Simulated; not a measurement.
YN under load (space group I4/mmm), the program with r2SCAN with spin-orbit coupling, rigid bands. Condition of this run: uniaxial stress zz = 2 GPa (compression positive) (the target of the relaxation). Band gap 0.53 eV, N_c = 8.31e18 cm⁻³ and N_v = 1.61e19 cm⁻³ at 300 K, conductivity masses along x (a = (0.00, 2.45, 2.43) Å; b = (2.45, 0.00, 2.43) Å; c = (2.45, 2.45, 0.00) Å) of 0.199 mₑ (electrons) and 0.770 mₑ (holes). Take k_BT = 0.02585 eV.

**Question.** A film of it is 8 nm thick, with its normal along the direction named. Estimate the confinement energies in an infinite well.

**Answer.** ħ²π²/(2m t²) = 0.376 eV·nm²/(m/mₑ × t²) gives 29.5 meV for electrons and 7.63 meV for holes, so the gap would widen to about 0.57 eV. Finite barriers and nonparabolic bands lower this, and with several valleys or bands the heaviest mass along the normal sets the lowest level, not this average.

**Question.** What built-in voltage has an abrupt junction with N_A = 1e16 and N_D = 1e17 cm⁻³, all dopants ionised?

**Answer.** V_bi = E_g/e − (k_BT/e) ln(N_c N_v/(N_A N_D)) = 0.53 − 0.02585 × 11.80 = 0.22 V, for the computed gap.

**Question.** Find the intrinsic carrier density and the intrinsic Fermi level.

**Answer.** n_i = √(N_c N_v) exp(−E_g/2k_BT) = 1.16e19 × exp(−10.25) = 4.1e14 cm⁻³. The level lies (k_BT/2) ln(N_v/N_c) = 9 meV from mid-gap (positive towards the conduction band). Each 0.1 eV added to the gap lowers n_i by a factor of 6.9.

Rigid bands with the computed gap; masses take one relaxation time for all states.
